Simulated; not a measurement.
**CsSnI3: response to strain**

Take CsSnI3 in the cubic perovskite structure (space group Pm-3m, No. 221; a = 6.271 Å) as the base.

Strains are applied to the cell and any free atomic positions relax.

Calculations: PBE, no SOC.

```json
[
 {"variant": "base", "pressure": "0.11 GPa", "width of the top valence band": "2.03 eV", "band gap": "0.45 eV"},
 {"variant": "isotropic strain +0.60 %", "pressure": "-0.17 GPa", "width of the top valence band": "1.92 eV", "band gap": "0.53 eV"},
 {"variant": "isotropic strain +1.20 %", "pressure": "-0.42 GPa", "width of the top valence band": "1.82 eV", "band gap": "0.60 eV"},
 {"variant": "isotropic strain +1.80 %", "pressure": "-0.65 GPa", "width of the top valence band": "1.72 eV", "band gap": "0.66 eV"},
 {"variant": "isotropic strain +2.40 %", "pressure": "-0.85 GPa", "width of the top valence band": "1.63 eV", "band gap": "0.73 eV"},
 {"variant": "isotropic strain +3.00 %", "pressure": "…", "width of the top valence band": "…", "band gap": "…"}
]
```

**Question.** Complete the table.

**Answer.** 
- isotropic strain +3.00 %, pressure: -1.04 GPa
- isotropic strain +3.00 %, width of the top valence band: 1.53 eV
- isotropic strain +3.00 %, band gap: 0.79 eV

Spin-orbit coupling, missing from the scalar runs, can matter with I. Whether these cells are dynamically stable was not tested. Many cubic perovskites are stable only at high temperature; tilts and polar distortions were not tested.
